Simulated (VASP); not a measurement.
SnTe: energy against strain

SnTe (rock salt, Fm-3m, 30.293 Å³/atom and stress up to 0.10 GPa in the relaxed cell, cube axes along x, y and z) under a strain ε along a cube axis (axis z), the other axes held. LDA in VASP (plane waves, PAW), 480 eV, 8×8×8 Γ-centred mesh, Gaussian smearing 0.05 eV; ions are relaxed, or left where forces stay under 0.02 eV/Å, within the symmetry of each cell.

Here s stands for strain and y for E less E0.

| strain (%) | E less E0 (meV/atom) |
|---|---|
| -1.50 | 3.62 |
| -1.00 | 1.66 |
| -0.50 | 0.47 |
| 0.00 | 0.00 |
| 0.50 | 0.20 |
| 1.00 | 1.04 |
| 1.50 | 2.47 |
| 3.00 | ? |

Taking a parabola for y over the 7 complete rows: Least squares gives y = -0.003 - 0.3543·s + 1.3543·s². Residuals (row less fit): 0.044, -0.046, -0.043, 0.003, 0.042, 0.043, -0.043; standard error 0.053 (degrees of freedom: 4). Twice the quadratic coefficient over the volume, 2 × 1.3543 meV × 10⁴ × 0.1602 / 30.293 Å³, is the elastic constant C11 = 143 ± 2 GPa (± standard error of the fit, which holds the terms cut off).

Q: Estimate the missing y (s = 3.00); what did the run itself give?

A: y = -0.003 - 0.3543 × 3.0 + 1.3543 × 3.0² = 11.123 meV/atom. The calculation gives 10.02 meV/atom, 1.103 meV/atom below the prediction (11.0 % of the range of y in the table). The row lies outside the fitted rows, so this is an extrapolation. From the scatter of the fitted rows alone, a prediction at this place has a standard error of 0.203 meV/atom, so the miss is 5.4 times that.

A polynomial of degree 3 through the 12 other runs of the series gives 9.95 there, so most of the miss is curvature that the fit leaves out. Spin-orbit coupling is left out, which can shift these values for the heavy elements here. SnTe stands in this structure, which distorts at low temperature. Rows are the converged runs of the series near zero and its far end; series whose fitted rows scatter by over a few per cent of the range, as at a crossing or softening among them, aren't shown in this form, nor equations of state whose B0' disagrees with the runs' pressures. Most that stay on the fit to the last digits aren't either.
